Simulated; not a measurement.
# A computed series for CsPbBr3: response to strain

Start from CsPbBr₃ in the cubic perovskite structure (space group Pm-3m, No. 221; a = 6.003 Å). Axes: x, y, z lie along the cube axes.

Strains are applied to the cell and any free atomic positions relax.

Levels (PAW): PBE (420 eV, no SOC); PBEsol (420 eV, no spin-orbit coupling).

The base cell above is that of PBE; each level relaxes its own structures.

```csv
case,"band gap, PBE","band gap, PBEsol"
isotropic strain −4.86 %,1.14 eV,___
uniaxial strain ε_xx = +4.18 %,1.75 eV,___
tensor shear ε_yz = +0.86 %,1.76 eV,1.40 eV
```

Question: Complete the table.

Answer: 
- isotropic strain −4.86 %, band gap, PBEsol: 0.68 eV
- uniaxial strain ε_xx = +4.18 %, band gap, PBEsol: 1.41 eV

PBE lies above PBEsol in every row, by 0.34 eV to 0.47 eV. Near ties aside, they put the cases in the same order.

Spin-orbit coupling, missing from the scalar runs, can matter with Pb. Whether these cells are dynamically stable was not tested. Many cubic perovskites are stable only at high temperature; tilts and polar distortions were not tested. This is not the structure that CsPbBr3 has at room temperature and ambient pressure.
